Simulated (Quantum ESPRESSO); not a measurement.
The end of a Quantum ESPRESSO log for Fe₃Si (I4mm, 4 atoms in the cell) (DFT, LDA (PZ), plane waves, PSlibrary PAW (LDA) pseudopotentials):

```
     Self-consistent Calculation

     iteration #  1     ecut=    55.00 Ry     beta= 0.30

     negative rho (up, down):  6.546E+02 6.354E+02

     total energy              =    -263.22147890 Ry
     estimated scf accuracy    <10291441.52606290 Ry

     total magnetization       =     6.68 Bohr mag/cell
     absolute magnetization    =  8623.20 Bohr mag/cell

     iteration #  2     ecut=    55.00 Ry     beta= 0.30

     negative rho (up, down):  8.330E+02 3.023E+02

     total energy              =   -2289.40443245 Ry
     estimated scf accuracy    <17194122.14723575 Ry

     total magnetization       =     6.86 Bohr mag/cell
   [... lines left out ...]

     total energy              =  -44360.40217862 Ry
     estimated scf accuracy    <          1.5E-09 Ry

     total magnetization       =     0.00 Bohr mag/cell
     absolute magnetization    =     0.00 Bohr mag/cell

     iteration # 32     ecut=    55.00 Ry     beta= 0.30

     negative rho (up, down):  2.144E+03 2.144E+03

     Magnetic moment per site  (integrated on atomic sphere of radius R)
     atom   1 (R=0.244)  charge=  0.1705  magn= -0.0000
     atom   2 (R=0.244)  charge=  0.1705  magn= -0.0000
     atom   3 (R=0.244)  charge=  0.1699  magn= -0.0000
     atom   4 (R=0.253)  charge= 26.2396  magn= -0.0000
     End of self-consistent calculation

  ************************************************************************
  ************************************************************************
  ******************

  ************************************************************************
  ************************************************************************
  ******************

   [... lines left out ...]
     the Fermi energy is -7694.5422 ev
!    total energy              =  -44360.40217770 Ry
     total magnetization       =     0.00 Bohr mag/cell
     absolute magnetization    =     0.00 Bohr mag/cell
     Total force = 39389.456190     Total SCF correction =     0.000037
     total magnetization       =     0.00 Bohr mag/cell
     absolute magnetization    =     0.00 Bohr mag/cell
     total magnetization       =     0.00 Bohr mag/cell
     absolute magnetization    =     0.00 Bohr mag/cell
   [... lines left out ...]
     estimated scf accuracy    <61136101.45293602 Ry

     total magnetization       =    -0.00 Bohr mag/cell
     absolute magnetization    =     0.00 Bohr mag/cell

     iteration # 50     ecut=    55.00 Ry     beta= 0.30

     negative rho (up, down):  2.175E+03 2.175E+03

     total energy              =  -45193.17670618 Ry
     estimated scf accuracy    <          3.4E-10 Ry

     total magnetization       =    -0.00 Bohr mag/cell
     absolute magnetization    =     0.00 Bohr mag/cell

     iteration # 51     ecut=    55.00 Ry     beta= 0.30
     c_bands:  5 eigenvalues not converged
     c_bands:  5 eigenvalues not converged

 %%%%%%%%%%%%%%%%%%%%%%%%%%%%%%%%%%%%%%%%%%%%%%%%%%%%%%%%%%%%%%%%%%%%%%%%%%%%%%
     Error in routine c_bands (1):
     too many bands are not converged
 %%%%%%%%%%%%%%%%%%%%%%%%%%%%%%%%%%%%%%%%%%%%%%%%%%%%%%%%%%%%%%%%%%%%%%%%%%%%%%

     stopping ...
```

Main settings of its input:

ecutwfc: 55 Ry
ecutrho: 330 Ry
occupations: smearing
smearing: gauss
degauss: 0.0073499 Ry
nspin: 2
potentials: {Fe: Fe.pz-n-kjpaw_psl.1.0.0.UPF, Si: Si.pz-n-kjpaw_psl.1.0.0.UPF}
K_POINTS: automatic 5 5 5 0 0 0
forc_conv_thr: 3.9e-05 Ry/bohr
conv_thr: 1e-10 Ry
mixing_beta: 0.3

What can be behind this stop?

The run had collapsed to an unphysical state long before the diagonaliser gave up. The negative density is huge from the first iteration on, and after the first self-consistent cycle the Fermi energy is -7694.5422 eV and nearly all the charge sits on the Si atom (26.2396). The self-consistent cycle still met its threshold in this state, so its energies, forces and zero magnetization say nothing about Fe₃Si. The log doesn't show what set off the collapse.

Things to try, not tested here, are other pseudopotentials or higher cutoffs, above all for the density (ecutrho). A smaller mixing step is unlikely to help, since the density is already unphysical in the first iteration.

The starting cell comes from a database of computed structures (which also holds hypothetical and non-ambient phases and stackings), without a prior relaxation at this level. Its lattice was rescaled by up to half a per cent. For this run, on top of that: one atom moved by 0.15 angstrom.
